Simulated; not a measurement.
Base system: Pb in the fcc (Cu type) structure (space group Fm-3m, No. 225; a = 4.934 Å; relaxed with 0.1 eV smearing). Axes: x, y, z lie along the cube axes.

Computed with PBEsol (plane waves to 420 eV, PAW, no spin-orbit coupling).

Modification: an isotropic linear strain of +3.00 %, atoms relaxed at fixed cell.

Task: Predict the stress tensor and what it implies for the stiffness.

Result: Stress of the strained cell less that of the base (GPa, compression positive):
```
   -3.4     0.0     0.0
    0.0    -3.4     0.0
    0.0     0.0    -3.4
```

Then B = −ΔP/(ΔV/V₀) with ΔV/V₀ = 0.0927 gives secant stiffness values (nonlinear terms included at this strain): B ≈ 36 GPa.

As a check, the harmonic strain energy −½ V₀ Δσ:ε is 29 meV/atom; the computed energy rise is 32 meV/atom.

No phonon test of stability was made.

The program is a code for electronic structure.
